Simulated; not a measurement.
Step 1 of the relaxation of H interstitial in NbP (I4_1md), charge 0: positions (Å) and forces (eV/Å). These are PBE, PAW (plane waves to 420 eV) values and carry that method's errors. 4×4×3 shifted k-points, no spin polarisation. The relaxation began from host sites. No random moves were made, so the site's symmetry is held. Other starts of this defect can end lower.

```
73
Lattice="10.0416 0.0000 0.0000 0.0000 10.0416 0.0000 0.0000 0.0000 11.4266" Properties=species:S:1:pos:R:3:forces:R:3 pbc="T T T"
Nb     0.0000     0.0000     5.7137    0.2328    0.0000    0.2272
Nb     0.0000     1.6736     8.5704    0.2211   -0.1523   -0.0858
Nb     1.6736     0.0000     2.8571   -0.0352    0.0000    0.0721
Nb     1.6736     1.6736     0.0005   -0.0318    0.0070   -0.0048
P      0.0000     0.0000     0.9437    0.0170    0.0000   -0.0027
P      0.0000     1.6736     3.8004   -0.0206    0.0162   -0.0565
P      1.6736     0.0000     9.5136    0.3934    0.0000    0.7082
P      1.6736     1.6736     6.6570    0.3321    0.5672   -0.3973
Nb     0.0000     3.3472     5.7137    0.0049   -0.0892    0.0476
Nb     0.0000     5.0208     8.5704   -0.0188    0.0000    0.0137
Nb     1.6736     3.3472     2.8571   -0.0048   -0.0204    0.0491
Nb     1.6736     5.0208     0.0005   -0.0129    0.0000    0.0057
P      0.0000     3.3472     0.9437    0.0021   -0.0026   -0.0039
P      0.0000     5.0208     3.8004    0.0037    0.0000   -0.0254
P      1.6736     3.3472     9.5136    0.0124    0.0130    0.0264
P      1.6736     5.0208     6.6570   -0.0009    0.0000   -0.0138
Nb     0.0000     6.6944     5.7137    0.0049    0.0892    0.0476
Nb     0.0000     8.3680     8.5704    0.2211    0.1523   -0.0858
Nb     1.6736     6.6944     2.8571   -0.0048    0.0204    0.0491
Nb     1.6736     8.3680     0.0005   -0.0318   -0.0070   -0.0048
P      0.0000     6.6944     0.9437    0.0021    0.0026   -0.0039
P      0.0000     8.3680     3.8004   -0.0206   -0.0162   -0.0565
P      1.6736     6.6944     9.5136    0.0124   -0.0130    0.0264
P      1.6736     8.3680     6.6570    0.3321   -0.5672   -0.3973
Nb     3.3472     0.0000     5.7137    0.1369    0.0000   -0.0722
Nb     3.3472     1.6736     8.5704    0.0772    0.0698    0.0239
Nb     5.0208     0.0000     2.8571   -0.0005    0.0000    0.0207
Nb     5.0208     1.6736     0.0005   -0.0022    0.0006    0.0089
P      3.3472     0.0000     0.9437   -0.0107    0.0000   -0.0240
P      3.3472     1.6736     3.8004    0.0094    0.0056   -0.0131
P      5.0208     0.0000     9.5136    0.0188    0.0000    0.0008
P      5.0208     1.6736     6.6570    0.0012    0.0079   -0.0119
Nb     3.3472     3.3472     5.7137    0.0701    0.0333   -0.0277
Nb     3.3472     5.0208     8.5704   -0.0089    0.0000   -0.0322
Nb     5.0208     3.3472     2.8571    0.0004    0.0050    0.0186
Nb     5.0208     5.0208     0.0005   -0.0045    0.0000    0.0166
P      3.3472     3.3472     0.9437   -0.0022    0.0033   -0.0095
P      3.3472     5.0208     3.8004    0.0004    0.0000   -0.0038
P      5.0208     3.3472     9.5136    0.0035   -0.0002   -0.0020
P      5.0208     5.0208     6.6570   -0.0017    0.0000   -0.0177
Nb     3.3472     6.6944     5.7137    0.0701   -0.0333   -0.0277
Nb     3.3472     8.3680     8.5704    0.0772   -0.0698    0.0239
Nb     5.0208     6.6944     2.8571    0.0004   -0.0050    0.0186
Nb     5.0208     8.3680     0.0005   -0.0022   -0.0006    0.0089
P      3.3472     6.6944     0.9437   -0.0022   -0.0033   -0.0095
P      3.3472     8.3680     3.8004    0.0094   -0.0056   -0.0131
P      5.0208     6.6944     9.5136    0.0035    0.0002   -0.0020
P      5.0208     8.3680     6.6570    0.0012   -0.0079   -0.0119
Nb     6.6944     0.0000     5.7137   -0.0123    0.0000   -0.0038
Nb     6.6944     1.6736     8.5704    0.0073   -0.0045   -0.0029
Nb     8.3680     0.0000     2.8571    0.0044    0.0000    0.0342
Nb     8.3680     1.6736     0.0005    0.0184    0.0318    0.0085
P      6.6944     0.0000     0.9437   -0.0086    0.0000   -0.0037
P      6.6944     1.6736     3.8004   -0.0049   -0.0068   -0.0172
P      8.3680     0.0000     9.5136   -0.1261    0.0000    0.0735
P      8.3680     1.6736     6.6570   -0.1008    0.0547   -0.0607
Nb     6.6944     3.3472     5.7137    0.0127   -0.0106    0.0013
Nb     6.6944     5.0208     8.5704    0.0139    0.0000   -0.0254
Nb     8.3680     3.3472     2.8571    0.0073    0.0015    0.0267
Nb     8.3680     5.0208     0.0005    0.0045    0.0000    0.0279
P      6.6944     3.3472     0.9437    0.0012    0.0029   -0.0049
P      6.6944     5.0208     3.8004   -0.0041    0.0000   -0.0115
P      8.3680     3.3472     9.5136   -0.0390    0.0025    0.0123
P      8.3680     5.0208     6.6570    0.0005    0.0000   -0.0069
Nb     6.6944     6.6944     5.7137    0.0127    0.0106    0.0013
Nb     6.6944     8.3680     8.5704    0.0073    0.0045   -0.0029
Nb     8.3680     6.6944     2.8571    0.0073   -0.0015    0.0267
Nb     8.3680     8.3680     0.0005    0.0184   -0.0318    0.0085
P      6.6944     6.6944     0.9437    0.0012   -0.0029   -0.0049
P      6.6944     8.3680     3.8004   -0.0049    0.0068   -0.0172
P      8.3680     6.6944     9.5136   -0.0390   -0.0025    0.0123
P      8.3680     8.3680     6.6570   -0.1008   -0.0547   -0.0607
H      1.2334     0.0000     7.6177   -1.7314    0.0000   -0.0076
```

The cell's energy here lies 1.18 eV above the relaxed end, reached after 8 steps.
